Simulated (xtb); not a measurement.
xtb 6.7.1, GFN2-xTB: Sr(Br)(SH)(tmeda) (C[N]1(C)CC[N](C)(C)->[Sr]<-1([SH])[Br]), 28 atoms. The geometry is a generated start, not checked to be a minimum at this level.

```
Item                      Result
-----------------  -------------
run flags                 --grad
method                  GFN2-xTB
--acc                1 (default)
--etemp (K)        300 (default)
basis functions               79
valence electrons             66
```

```xyz
28

Sr     1.2701     0.7880     1.7015
Br     3.5599    -0.1061     0.4053
S     -1.0535     1.6354     2.8252
H     -0.8818     1.2935     4.0888
C      0.7720    -2.6275     0.7747
N     -0.0132    -1.4058     0.6291
C     -1.3064    -1.5975     1.2740
C     -0.1754    -1.1104    -0.7941
C     -0.7298     0.2862    -1.0753
N      0.2206     1.3589    -0.7853
C      1.1969     1.4868    -1.8615
C     -0.4981     2.6202    -0.6475
H      0.2765    -3.4834     0.2952
H      0.9030    -2.8527     1.8351
H      1.7552    -2.4944     0.3253
H     -1.9060    -2.3617     0.7594
H     -1.1524    -1.9130     2.3060
H     -1.8663    -0.6653     1.2968
H      0.8062    -1.2072    -1.2645
H     -0.8511    -1.8480    -1.2593
H     -1.6176     0.4490    -0.4618
H     -1.0402     0.3272    -2.1324
H      1.7662     0.5663    -1.9731
H      1.9003     2.2855    -1.6223
H      0.7088     1.7202    -2.8191
H      0.2130     3.4279    -0.4668
H     -1.1815     2.5682     0.1982
H     -1.0756     2.8598    -1.5515
```

One run each on 1 thread. Values of broydamp tried: 0.02, 0.05, 0.1, 0.2, 0.4 (default), 0.6, 0.8, 1.

Question: How does the count of SCC iterations change with broydamp, and where is it least?

Answer: Fewest SCC iterations: 0.2 with 19. The count rises to 34 at 0.02. All converge to one solution.

```json
[
 {"broydamp": "0.02", "SCC iterations": "34", "end": "same solution"},
 {"broydamp": "0.05", "SCC iterations": "30", "end": "same solution"},
 {"broydamp": "0.1", "SCC iterations": "25", "end": "same solution"},
 {"broydamp": "0.2", "SCC iterations": "19", "end": "same solution"},
 {"broydamp": "0.4 (default)", "SCC iterations": "24", "end": "same solution"},
 {"broydamp": "0.6", "SCC iterations": "25", "end": "same solution"},
 {"broydamp": "0.8", "SCC iterations": "27", "end": "same solution"},
 {"broydamp": "1", "SCC iterations": "31", "end": "same solution"}
]
```
